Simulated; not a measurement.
Step 1 of the relaxation of H interstitial started at a bond centre in wurtzite GaN, charge +1: positions (Å) and forces (eV/Å). The numbers are results of PBE, PAW (plane waves to 420 eV), not measurements. Γ-point k-points, no spin polarisation. The relaxation began from host sites, with small random moves. Other starts of this defect can end lower.

```
193
Lattice="12.8739 0.0000 0.0000 0.0000 11.1491 0.0000 0.0000 0.0000 15.7293" Properties=species:S:1:pos:R:3:forces:R:3 pbc="T T T"
Ga    -0.0160     1.8570     4.8988    0.9167    0.4778   -2.7215
Ga     0.0018     3.7220     2.6140    0.1202    0.4187   -1.4726
Ga     1.6168     0.9250     2.6156    0.2989   -0.3676   -0.9927
Ga     1.5724     4.6289     5.1972    1.2835    0.7711    0.5098
N      0.0009     1.8617     1.9654   -0.0599   -0.0320    0.7822
N      0.0041     3.7455     4.5424   -0.0784   -0.9155    0.6177
N      1.5976     0.8735     4.5773    0.0225    1.3897    0.4329
N      1.6175     4.6422     1.9759   -0.2115   -0.0255    0.1452
Ga     0.0017     1.8541    10.4912    0.0743    0.2614    0.4986
Ga    -0.0566     3.7248     7.8451    1.0237    1.9412    1.5834
Ga     1.6209     0.9382     7.8047    1.5930   -1.2156    2.4337
Ga     1.6019     4.6416    10.4833   -0.1990    0.0026    0.1603
N      0.0292     1.8569     7.5689   -0.9558    0.1563   -2.6547
N     -0.0325     3.6981     9.8849    0.4181    0.5321   -0.9582
N      1.5894     0.9846     9.8518    0.5922   -0.8805   -0.6142
N      1.6266     4.6113     7.1699   -0.8026    0.0218    0.3773
Ga    -0.0011     1.8681    15.7292   -0.0282   -0.1164   -0.5127
Ga     0.0047     3.7119    13.1127   -0.2221   -0.0078   -0.2098
Ga     1.6020     0.9302    13.1010    0.1064   -0.0976    0.0155
Ga     1.6077     4.6534    15.7215    0.2079   -0.0800   -0.0244
N      0.0006     1.8489    12.4617   -0.0754    0.1105    0.0856
N      0.0081     3.7208    15.0812   -0.1196   -0.0665    0.2159
N      1.6013     0.9338    15.0803    0.0659    0.0117    0.1321
N      1.6058     4.6401    12.4665    0.1238    0.0235   -0.1493
Ga     0.0025     7.4338     5.2324   -0.0376    0.1023    0.1051
Ga    -0.0080     9.2901     2.6235    0.2143   -0.1049   -0.1094
Ga     1.6031     6.5086     2.6172    0.2085    0.0002   -0.0842
Ga     1.6337    10.2594     5.2805   -0.3076   -1.5919   -0.6843
N      0.0087     7.4305     1.9718   -0.2257    0.0598    0.0742
N     -0.0075     9.2958     4.5975    0.0898    0.4352    0.1678
N      1.6154     6.5107     4.5960   -0.2766   -0.2961   -0.0576
N      1.6080    10.2150     1.9657   -0.1564    0.1874    0.2657
Ga     0.0001     7.4377    10.4924    0.0345   -0.0029   -0.1701
Ga     0.0422     9.2924     7.8201   -1.0393   -0.2768    0.9696
Ga     1.6151     6.4956     7.8623   -0.1184   -0.0877   -0.0644
Ga     1.6156    10.2273    10.4863   -0.2447    0.2250   -0.0282
N     -0.0082     7.4360     7.2166    0.2917   -0.2468   -0.2100
N      0.0035     9.2832     9.8373    0.1355    0.2152   -0.2819
N      1.6174     6.5004     9.8378   -0.1729   -0.1411   -0.1365
N      1.5623    10.2545     7.2037    0.9167   -0.0167    0.0629
Ga     0.0071     7.4363    15.7223   -0.1519   -0.1490   -0.0428
Ga     0.0083     9.2912    13.1090   -0.0772   -0.1294   -0.0666
Ga     1.6134     6.4982    13.0990   -0.0666    0.0384    0.1501
Ga     1.6009    10.2228    15.7244    0.1580   -0.0228   -0.1374
N      0.0020     7.4266    12.4529    0.0183    0.0714    0.1656
N     -0.0041     9.2851    15.0859   -0.0298    0.1361   -0.0080
N      1.6108     6.4991    15.0884    0.0365    0.1343   -0.1333
N      1.6066    10.2111    12.4616    0.1561    0.1466    0.0292
Ga     3.2087     1.8920     5.2905    0.5477   -0.2155   -0.9898
Ga     3.2270     3.7181     2.6190    0.0144   -0.0818   -0.1022
Ga     4.8262     0.9259     2.6282    0.0605   -0.0338   -0.1970
Ga     4.8271     4.6385     5.2448   -0.0389    0.2276   -0.0348
N      3.2113     1.8527     1.9757    0.0150    0.0757    0.2251
N      3.2095     3.7165     4.5951   -0.2119   -0.1362   -0.0481
N      4.8340     0.9232     4.5955   -0.4513    0.2792    0.2205
N      4.8241     4.6376     1.9773    0.0990    0.1122    0.0432
Ga     3.2128     1.8664    10.4848    0.0217   -0.1377    0.0780
Ga     3.2312     3.7449     7.9132   -0.1388   -0.3648   -0.7099
Ga     4.8362     0.9251     7.8612   -0.1051   -0.0807    0.1538
Ga     4.8280     4.6420    10.4918    0.1841    0.2204    0.0028
N      3.1689     1.8320     7.1946    0.7465    0.6453    0.4630
N      3.2231     3.7247     9.8384   -0.0990   -0.0140    0.1912
N      4.8211     0.9356     9.8367   -0.0162   -0.0250   -0.1258
N      4.8214     4.6501     7.2128    0.0925   -0.2169    0.1069
Ga     3.2174     1.8659    15.7334    0.0108   -0.0744   -0.2403
Ga     3.2233     3.7145    13.0981   -0.0214    0.0135    0.1390
Ga     4.8246     0.9328    13.1126    0.0669    0.0504   -0.1111
Ga     4.8361     4.6437    15.7287   -0.0027   -0.0175   -0.0449
N      3.2130     1.8617    12.4538    0.0733   -0.0325    0.0962
N      3.2268     3.7202    15.0805   -0.1156   -0.0290    0.0439
N      4.8331     0.9316    15.0881   -0.1728    0.0501   -0.0146
N      4.8325     4.6517    12.4563   -0.1286   -0.1111    0.0290
Ga     3.2196     7.4255     5.2382    0.0721    0.0584    0.1038
Ga     3.2111     9.2906     2.6245    0.1129   -0.0668   -0.1549
Ga     4.8331     6.5089     2.6163   -0.1968   -0.1113    0.0302
Ga     4.8270    10.2291     5.2454    0.1602   -0.3128   -0.0629
N      3.2109     7.4331     1.9686    0.0848    0.0029    0.2260
N      3.2169     9.2837     4.5992   -0.1457    0.3198    0.1878
N      4.8208     6.5049     4.6006    0.0893   -0.1605   -0.0799
N      4.8201    10.2229     1.9701    0.0191   -0.0142    0.1276
Ga     3.2153     7.4260    10.4815    0.1160    0.0590    0.1461
Ga     3.2195     9.2827     7.8571    0.0834    0.1412    0.2512
Ga     4.8304     6.5052     7.8545    0.1650    0.0529    0.2844
Ga     4.8230    10.2159    10.4896    0.1335    0.1071   -0.0993
N      3.2250     7.4301     7.2224   -0.2832    0.0817   -0.1690
N      3.2125     9.2875     9.8434    0.0067    0.0814   -0.2905
N      4.8312     6.5061     9.8462   -0.1265   -0.1055   -0.2448
N      4.8338    10.2154     7.2218   -0.2528    0.1093   -0.1177
Ga     3.2248     7.4383    15.7321   -0.0889   -0.0464   -0.1075
Ga     3.2242     9.2828    13.1058   -0.0523    0.1860    0.0893
Ga     4.8213     6.4988    13.1006    0.1375    0.1447    0.1157
Ga     4.8325    10.2268    15.7221   -0.0846   -0.0472    0.0687
N      3.2180     7.4384    12.4661   -0.0274   -0.1590   -0.1695
N      3.2227     9.2922    15.0891   -0.0862    0.0552   -0.1013
N      4.8249     6.5007    15.0889    0.0316   -0.0030   -0.1271
N      4.8294    10.2270    12.4549   -0.0812   -0.0390    0.1030
Ga     6.4363     1.8556     5.2329   -0.0676    0.1492    0.2322
Ga     6.4379     3.7192     2.6275   -0.0236   -0.0572   -0.2103
Ga     8.0434     0.9267     2.6110   -0.0962   -0.0843   -0.0713
Ga     8.0547     4.6493     5.2399   -0.3085    0.0562    0.2018
N      6.4430     1.8541     1.9791   -0.1189    0.0838    0.0800
N      6.4285     3.7142     4.5935    0.1966   -0.0277    0.1235
N      8.0482     0.9240     4.6017   -0.0217    0.0114   -0.3063
N      8.0412     4.6513     1.9695    0.1972   -0.1255    0.1653
Ga     6.4397     1.8647    10.4774   -0.1245   -0.0554    0.2613
Ga     6.4430     3.7122     7.8686    0.0592    0.1397    0.0261
Ga     8.0531     0.9329     7.8656   -0.3784   -0.3027    0.2147
Ga     8.0440     4.6388    10.4805    0.1346    0.1729    0.1418
N      6.4413     1.8565     7.2243   -0.1727    0.0181   -0.2516
N      6.4400     3.7189     9.8463   -0.1552   -0.0350   -0.1980
N      8.0401     0.9356     9.8409    0.1779   -0.1084   -0.1352
N      8.0466     4.6538     7.2177    0.1637   -0.2208   -0.1112
Ga     6.4383     1.8511    15.7305    0.0870    0.1194   -0.0903
Ga     6.4342     3.7227    13.1098    0.1334   -0.0868   -0.0422
Ga     8.0475     0.9364    13.1033   -0.0357   -0.1514    0.0074
Ga     8.0526     4.6529    15.7260   -0.0644   -0.1245   -0.1122
N      6.4393     1.8657    12.4629   -0.1110   -0.0473   -0.1003
N      6.4434     3.7118    15.0776   -0.0312    0.0506    0.1764
N      8.0457     0.9207    15.0803    0.0288    0.0733    0.1134
N      8.0508     4.6449    12.4674   -0.1351    0.0397   -0.1593
Ga     6.4398     7.4256     5.2395   -0.0573    0.1099    0.0092
Ga     6.4292     9.2875     2.6156    0.0468    0.0635   -0.0158
Ga     8.0506     6.4991     2.6267   -0.1136    0.1323   -0.1658
Ga     8.0449    10.2295     5.2376   -0.2133   -0.3886    0.1011
N      6.4283     7.4314     1.9757    0.2326   -0.0033   -0.0457
N      6.4384     9.2842     4.5900   -0.0217    0.1535    0.0982
N      8.0467     6.4952     4.5948    0.1538    0.1511    0.0071
N      8.0508    10.2245     1.9793   -0.0121   -0.1133   -0.0135
Ga     6.4305     7.4384    10.4797    0.1589   -0.0016    0.1417
Ga     6.4449     9.2923     7.8594   -0.0002   -0.1108    0.1105
Ga     8.0397     6.4966     7.8603   -0.0052    0.1417    0.1945
Ga     8.0526    10.2235    10.4783   -0.0695   -0.0844    0.2102
N      6.4345     7.4386     7.2107    0.0123   -0.0818    0.0157
N      6.4406     9.2948     9.8305   -0.0662    0.0488    0.0176
N      8.0409     6.5005     9.8444    0.0475    0.0642   -0.1164
N      8.0509    10.2131     7.2123    0.0241    0.2621   -0.0518
Ga     6.4297     7.4327    15.7221    0.1116    0.0325   -0.0102
Ga     6.4302     9.2913    13.1114    0.1945    0.0516   -0.1272
Ga     8.0481     6.4988    13.1138   -0.0649    0.1037   -0.2302
Ga     8.0514    10.2141    15.7259   -0.1332    0.1346    0.0063
N      6.4322     7.4398    12.4598    0.0322   -0.1176    0.0402
N      6.4383     9.3002    15.0832   -0.0206   -0.1600    0.0577
N      8.0533     6.5037    15.0757   -0.1641    0.0843    0.1955
N      8.0547    10.2184    12.4624   -0.1126    0.0564   -0.0528
Ga     9.6224     1.8529     5.1914   -0.1778    0.6279    0.9567
Ga     9.6631     3.7186     2.6228   -0.3575    0.1218   -0.2285
Ga    11.2574     0.9326     2.6170   -0.2818   -0.2644   -1.3204
Ga    11.3031     4.6281     5.1990   -1.2217    0.6724    0.2144
N      9.6526     1.8620     1.9661    0.1753   -0.0460    0.4298
N      9.6514     3.7235     4.5997    0.3945   -0.2510   -0.1744
N     11.2728     0.9848     4.5727   -0.7458   -0.6465    0.3795
N     11.2655     4.6499     1.9809    0.1086   -0.1979    0.0947
Ga     9.6539     1.8506    10.4852    0.1493    0.2850    0.0720
Ga     9.7051     3.7340     7.8347   -1.4510   -0.1201    0.7177
Ga    11.2463     0.9628     7.9078   -1.6864   -1.4112    0.4276
Ga    11.2621     4.6553    10.4851   -0.1838   -0.0617    0.3453
N      9.6069     1.8865     7.2369    1.2306   -0.3148   -0.8372
N      9.6584     3.7253     9.8368    0.0550   -0.1367   -0.2998
N     11.3097     0.9676     9.8266   -0.9647   -0.6288    0.5500
N     11.2449     4.6143     7.1689    0.8566    0.3982   -0.1657
Ga     9.6491     1.8555    15.7324   -0.0179    0.0537   -0.4164
Ga     9.6523     3.7181    13.0978    0.0679   -0.0090    0.1061
Ga    11.2687     0.9201    13.1035   -0.1199    0.1185   -0.0657
Ga    11.2703     4.6462    15.7343   -0.1863   -0.0025   -0.3548
N      9.6521     1.8651    12.4633    0.1483   -0.1836   -0.1229
N      9.6517     3.7105    15.0762    0.1683    0.0433    0.2279
N     11.2613     0.9274    15.0731    0.0842    0.1086    0.3003
N     11.2572     4.6406    12.4621    0.1758    0.1336    0.0462
Ga     9.6621     7.4398     5.2393   -0.1202   -0.2088    0.2029
Ga     9.6607     9.2847     2.6143   -0.2609    0.0227   -0.0607
Ga    11.2658     6.4997     2.6110    0.0167    0.2801   -0.0160
Ga    11.2483    10.2640     5.2023    0.1756   -1.0036    0.9093
N      9.6593     7.4401     1.9716   -0.0166   -0.1666    0.1000
N      9.6472     9.2901     4.5916    0.2698    0.3552   -0.0100
N     11.2691     6.4964     4.5949    0.0926   -0.1247   -0.0664
N     11.2602    10.2140     1.9679    0.0844    0.3420    0.3315
Ga     9.6510     7.4375    10.4912   -0.0246   -0.0759   -0.0664
Ga     9.6597     9.2948     7.8566   -0.1501   -0.2387    0.3115
Ga    11.2717     6.4969     7.8640   -0.2254    0.2861    0.0285
Ga    11.2635    10.2219    10.4931    0.2113    0.0611   -0.2424
N      9.6501     7.4293     7.2231    0.2197   -0.0617   -0.1861
N      9.6641     9.2916     9.8404   -0.0978    0.0928   -0.0951
N     11.2689     6.5021     9.8304   -0.0313    0.0086   -0.0377
N     11.2623    10.2133     7.2762    0.3447    0.9236   -1.1950
Ga     9.6490     7.4402    15.7263    0.1177   -0.0909   -0.0940
Ga     9.6593     9.2871    13.1134   -0.1058    0.0843   -0.1364
Ga    11.2621     6.5097    13.1010    0.0225   -0.2164    0.0608
Ga    11.2605    10.2290    15.7255   -0.0048   -0.1383   -0.2157
N      9.6579     7.4392    12.4647   -0.0411   -0.0903   -0.0549
N      9.6467     9.2934    15.0806    0.2341   -0.0193    0.1228
N     11.2576     6.4989    15.0799    0.1247    0.1123    0.1371
N     11.2690    10.2118    12.4613   -0.0039    0.0926    0.0245
H      0.0052     1.8099     6.5016   -0.0115    0.0319    2.3941
```

The cell's energy here lies 2.05 eV above the relaxed end, reached after 8 steps.
